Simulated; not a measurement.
Subject: the formation energy of SrHfO3 (cubic perovskite, Pm-3m) from the elements. Reaction: Hf (hcp) + Sr (fcc) + 3/2 O2 (gas) → SrHfO3 (cubic perovskite). The sign is products less reactants. The value is per atom of the solid.

SrHfO3 (cubic perovskite, Pm-3m), 5 atoms in the cell, k-point mesh 8×8×8 on the run's own vectors.
Space group Pm-3m (No. 221); a = b = c = 4.150 Å, α = β = γ = 90.00°

| atom | site | symmetry | x | y | z |
|---|---|---|---|---|---|
| Sr | 1b | m-3m | 0.5000 | 0.5000 | 0.5000 |
| Hf | 1a | m-3m | 0.0000 | 0.0000 | 0.0000 |
| O | 3d | 4/mm.m | 0.0000 | 0.0000 | 0.5000 |

Hf (hcp, P6₃/mmc), 2 atoms in the cell, k-point mesh 24×24×12 on the run's own vectors. Conventional cell: a = b = 3.2045 Å, c = 5.0723 Å, α = β = 90.00°, γ = 120.00°.

Sr (fcc, Fm-3m), 1 atom in the cell, k-point mesh 18×18×18 on the run's own vectors. Conventional cell: a = b = c = 6.0386 Å, α = β = γ = 90.00°.

An isolated O2 molecule (triplet) in a box of 11 × 11 × 13 Å.

Computed with an electronic-structure code (plane waves, PAW), the program's default PAW set, cutoff 420 eV. The structures are at rest with PBE; other levels are single points on them. Neutral cells; Fermi-Dirac smearing of at most 0.10 eV in the solids, energies taken to zero width. The lattices are those relaxed with PBE, so at other levels the solids can be strained, which adds to the spread. The PAW files were made for PBE and serve at the other functionals too. Space groups of crystals are read within 0.01 Å. Nuclei at rest; no vibrational terms. The structures are the rest points that the relaxations reached, not proven lowest. The runs are scalar-relativistic, without spin-orbit coupling.

Task: Give the value at the level PBEsol.

Result: -3.38 eV/atom, for Hf (hcp) + Sr (fcc) + 3/2 O2 (gas) → SrHfO3 (cubic perovskite).

Task: List the value at the remaining levels and say how far they part.

Result: 
| Level | value (eV/atom) | less PBEsol |
|---|---|---|
| LDA | -3.65 | -0.27 |

The levels shown span 0.27 eV/atom, from LDA (-3.65) to PBEsol (-3.38).

The program is a code for electronic structure.
